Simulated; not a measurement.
# A computed series for Cs2AgAuCl6: pressure series

The parent structure is Cs2AgAuCl6 (space group I4/mmm, No. 139; a = 7.199 Å, c = 10.974 Å).

Cell and atoms are relaxed at each pressure.

Level of theory: r2SCAN+rVV10, no SOC.

Computed cases, in order: pressure −2 GPa; 0 GPa (base); pressure 3 GPa; pressure 7 GPa; pressure 15 GPa; pressure 30 GPa; pressure 50 GPa; pressure 75 GPa; pressure 100 GPa.

Between which two neighbouring cases does the space group change?

Between pressure 7 GPa (I4/mmm (No. 139)) and pressure 15 GPa (Fm-3m (No. 225)). The whole series: pressure −2 GPa: I4/mmm (No. 139); 0 GPa (base): I4/mmm (No. 139); pressure 3 GPa: I4/mmm (No. 139); pressure 7 GPa: I4/mmm (No. 139); pressure 15 GPa: Fm-3m (No. 225); pressure 30 GPa: Fm-3m (No. 225); pressure 50 GPa: Fm-3m (No. 225); pressure 75 GPa: Fm-3m (No. 225); pressure 100 GPa: Fm-3m (No. 225).

The mesh was chosen for an insulator and is coarse for the gapless case. Load acts through the strain it causes; cell and atoms are relaxed under it. No phonon test of stability was made. Competing high-pressure phases were not computed. No Hubbard U is applied, and correlation can decide whether such a compound is a metal. The final runs are not spin-polarised.
